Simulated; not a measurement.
Starting structure for H2O on the 1x1 (101) surface of anatase TiO2 (cut with top plane O), one in a 2x1 cell, started at the site 'top O #2'.

Host crystal: anatase TiO2, with a band gap (PBE, scalar-relativistic without spin-orbit coupling).

```
CELL_PARAMETERS angstrom
      7.59752     0.00000     0.00000
      1.89938     5.20899     0.00000
      0.00000     0.00000    28.50000
ATOMIC_POSITIONS crystal
  O  0.14089 0.43645 0.33526
  O  0.64089 0.43645 0.33526
  Ti 0.06428 0.74287 0.36727
  Ti 0.56428 0.74287 0.36727
  O  0.28898 0.84409 0.35911
  O  0.78898 0.84409 0.35911
  O  0.46828 0.12690 0.38395
  O  0.96828 0.12690 0.38395
  Ti 0.19890 0.20438 0.38398
  Ti 0.69890 0.20438 0.38398
  O  0.11103 0.55589 0.41952
  O  0.61103 0.55589 0.41952
  O  0.21927 0.12291 0.45736
  O  0.71927 0.12291 0.45736
  Ti 0.13521 0.45918 0.48977
  Ti 0.63521 0.45918 0.48977
  O  0.36508 0.53967 0.49123
  O  0.86508 0.53967 0.49123
  O  0.04246 0.83018 0.50877
  O  0.54246 0.83018 0.50877
  Ti 0.27233 0.91067 0.51023
  Ti 0.77233 0.91067 0.51023
  O  0.18826 0.24694 0.54264
  O  0.68826 0.24694 0.54264
  O  0.29651 0.81396 0.58048
  O  0.79651 0.81396 0.58048
  Ti 0.20863 0.16547 0.61602
  Ti 0.70863 0.16547 0.61602
  O  0.43926 0.24295 0.61605
  O  0.93926 0.24295 0.61605
  O  0.11856 0.52576 0.64089
  O  0.61856 0.52576 0.64089
  Ti 0.34325 0.62698 0.63273
  Ti 0.84325 0.62698 0.63273
  O  0.26665 0.93341 0.66474
  O  0.76665 0.93341 0.66474
  O  0.11856 0.52576 0.70334
  H  0.16058 0.67358 0.70860
  H  0.23449 0.37794 0.70860
```

The numbers are results of PBE with D3(BJ) dispersion (plane waves to 420 eV, PAW), not measurements.

Set-up: 39 atoms, 9.4 Å thick at the start under the adsorbate (thin: gaps and levels are the slab's own); mesh 3x4x1; 0.01 eV smearing; dipole correction on; 14 atoms held, the rest relaxed; no symmetry held; no spin, no spin-orbit, no U. Held atoms (counted from 1): 1, 2, 3, 4, 5, 6, 7, 8, 9, 10, 11, 12, 13, 14.

Problem. Which atoms move most when this structure relaxes, how far, and what energy is gained?

Solution. the energy falls by 3.39 eV. At the end it is bonded to Ti. In D3-corrected PBE it is, or lies within 0.03 eV of, the lowest of the starts that converged. Moves over a fifth of the largest (Å, atoms counted from 1):

```json
[
 {"atom": "H39", "Δx": "-3.24", "Δy": "-0.47", "Δz": "-0.08"},
 {"atom": "H38", "Δx": "-1.71", "Δy": "-1.91", "Δz": "-0.02"},
 {"atom": "O37", "Δx": "-1.91", "Δy": "-0.59", "Δz": "0.11"}
]
```

Path of the relaxation:

| step | E − E_final (eV) | largest force component (eV/Å) |
|---|---|---|
| 1 | 3.388 | 8.106 |
| 6 | 0.610 | 0.151 |
| 12 | 0.272 | 0.313 |
| 17 | 0.099 | 0.190 |
| 24 | 0.073 | 0.239 |
| 30 | 0.044 | 0.228 |
| 36 | 0.001 | 0.032 |
| 42 | 0.000 | 0.012 |
